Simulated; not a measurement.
Subject: the energy change on adding 3 Cl to slab B from Cl2 (gas). Reaction: cell B + 3/2 Cl2 (gas) → cell A. Negative: the products are lower in energy.

Cell A: a slab of Si (diamond, Fd-3m) cut along (100), 36 atoms, square cell of 7.74 Å (59.8 Å²), symmetry Pmm2 within 0.02 Å, 9.6 Å thick under 16 Å of vacuum, in-plane vectors held at the crystal's; planes from bottom to top: H8 | Si4 × 6 | Cl4, its two faces unlike (dipole correction applied); added, foreign or displaced atoms, above the top plane and below the bottom plane: two times Si2Cl2 bound through Si to 2 Si at 2.36 Å; eight times H bound to 1 Si at 1.48 Å; against B it holds 3 Cl more, on a cell with four atoms a plane; spin state with PBE: run without spin, k-point mesh 3×3×1.
```xyz
36
Lattice="7.7357 0.0000 0.0000 0.0000 7.7357 0.0000 0.0000 0.0000 25.5322" Properties=species:S:1:pos:R:3 pbc="T T T"
Si     0.0000    -0.0646     8.9303
Si     0.0000     3.9325     8.9303
Si     3.8679    -0.0646     8.9303
Si     3.8679     3.9325     8.9303
Si     1.9339    -0.0704    10.2679
Si     1.9339     3.9382    10.2679
Si     5.8018    -0.0704    10.2679
Si     5.8018     3.9382    10.2679
Si     1.9339     1.9339    11.5112
Si     1.9339     5.8018    11.7376
Si     5.8018     1.9339    11.5112
Si     5.8018     5.8018    11.7376
Si     0.0000     1.9339    12.8465
Si     0.0000     5.8018    13.1220
Si     3.8679     1.9339    12.8465
Si     3.8679     5.8018    13.1220
Si     0.0000     0.1021    14.3471
Si     0.0000     3.7658    14.3471
Si     3.8679     0.1021    14.3471
Si     3.8679     3.7658    14.3471
Si     1.9339     0.7209    15.5563
Si     1.9339     3.1470    15.5563
Si     5.8018     0.7209    15.5563
Si     5.8018     3.1470    15.5563
H      0.0000     1.1721     8.1199
H      0.0000     6.6221     7.8882
H      0.0000     4.9815     7.8882
H      0.0000     2.6958     8.1199
H      3.8679     1.1721     8.1199
H      3.8679     6.6221     7.8882
H      3.8679     4.9815     7.8882
H      3.8679     2.6958     8.1199
Cl     1.9339     7.7550    17.5072
Cl     1.9339     3.8486    17.5072
Cl     5.8018     7.7550    17.5072
Cl     5.8018     3.8486    17.5072
```

Cell B: a slab of Si (diamond, Fd-3m) cut along (100), 33 atoms, square cell of 7.74 Å (59.8 Å²), symmetry Pm within 0.02 Å, 9.9 Å thick under 15 Å of vacuum, in-plane vectors held at the crystal's; planes from bottom to top: H4 | Si4H4 | Si4 × 5 | Cl, its two faces unlike (dipole correction applied); added, foreign or displaced atoms, above the top plane and below the bottom plane and within the planes: Si2Cl bound through Si to 2 Si at 2.37 Å; Si2 bound through Si to 2 Si at 2.31 Å; six times H bound to 1 Si at 1.50 Å; two times H bound to 1 Si at 1.51 Å; spin state with PBE: net moment 0.3 μB a cell, k-point mesh 3×3×1.
```
ClH8Si24
1.0
    7.73573     0.00000     0.00000
    0.00000     7.73573     0.00000
    0.00000     0.00000    25.16654
Si H Cl
24 8 1
Direct
  0.99926   0.98325   0.35465
  0.99869   0.49238   0.35497
  0.50074   0.98325   0.35465
  0.50131   0.49238   0.35497
  0.25000   0.03228   0.40482
  0.25000   0.54312   0.40461
  0.75000   0.02601   0.40638
  0.75000   0.53761   0.40662
  0.25000   0.28773   0.45539
  0.25000   0.78727   0.46212
  0.75000   0.28122   0.45704
  0.75000   0.78131   0.46422
  0.00117   0.27878   0.50913
  0.00304   0.77824   0.51859
  0.49883   0.27878   0.50913
  0.49696   0.77824   0.51859
  0.00557   0.04036   0.56783
  0.01959   0.51810   0.56885
  0.49443   0.04036   0.56783
  0.48041   0.51810   0.56885
  0.25000   0.12978   0.61717
  0.25000   0.44290   0.62672
  0.75000   0.12585   0.60894
  0.75000   0.41883   0.59456
  0.99497   0.06214   0.30037
  0.00227   0.79187   0.34508
  0.99372   0.55706   0.29894
  0.00014   0.29849   0.35003
  0.50503   0.06214   0.30037
  0.49773   0.79187   0.34508
  0.50628   0.55706   0.29894
  0.49986   0.29849   0.35003
  0.25000   0.01445   0.69262
```

Reference: an isolated Cl2 molecule (singlet) in a box of 11 × 11 × 14 Å.

Plane-wave PAW calculations with the program, its default PAW set, cutoff 420 eV. The structures are at rest with PBE, within the held lattices. Neutral cells; Fermi-Dirac smearing of at most 0.05 eV in the solids, energies taken to zero width. Larger cells are relaxed from a start prepared with the learned potential CHGNet, on a coarser mesh till forces fall under 0.03 eV/Å, which some starts already meet. A dispersion term (D3(BJ), or D4 for r2SCAN) was computed beside these levels and is taken off wherever the name lacks it. Space groups of crystals are read within 0.01 Å. Static lattices, no vibrational contributions. The structures are the rest points that the relaxations reached, not proven lowest. No search over spin orders was made beyond those shown. Values are for these cell sizes. The H-covered bottom faces differ: in cell A symmetry holds the SiH2 groups upright, with H atoms of neighbouring groups crowded together, while in cell B the groups are canted, which relieves this. The energy change therefore holds this change of the bottom face as well as the binding of Cl, and is less negative than for a canted bottom face in both cells. Cell A has symmetry Pmm2 within 0.02 Å and got no random move, so less symmetric positions, which may lie lower, weren't tried. Cell B has symmetry Pm within 0.02 Å and got no random move, so less symmetric positions, which may lie lower, weren't tried.

Question: Estimate the value that PBE returns for this input.

Answer: -7.18 eV, for cell B + 3/2 Cl2 (gas) → cell A.
